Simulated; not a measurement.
Consider MgS in the rock salt structure (space group Fm-3m, No. 225; a = 5.230 Å). Axes: x, y, z lie along the cube axes.

All numbers come from PBE/PAW, without spin-orbit coupling, earlier PAW set.

A first run, uniaxial strain ε_zz = +1.04 %, gives secant values C11 ≈ 130 GPa and C12 ≈ 41 GPa from its stress. A second run applies biaxial strain −2.20 %, plane normal [001], relaxed out of plane.

Question: What does linear elasticity predict for −ε⊥/ε∥ in the second run, and what does the run give?

Answer: Linear elasticity: 2 C12/C11 = 0.63. The run gives 0.63; any difference comes from nonlinear terms at these strains and numerical noise.

No phonon test of stability was made.
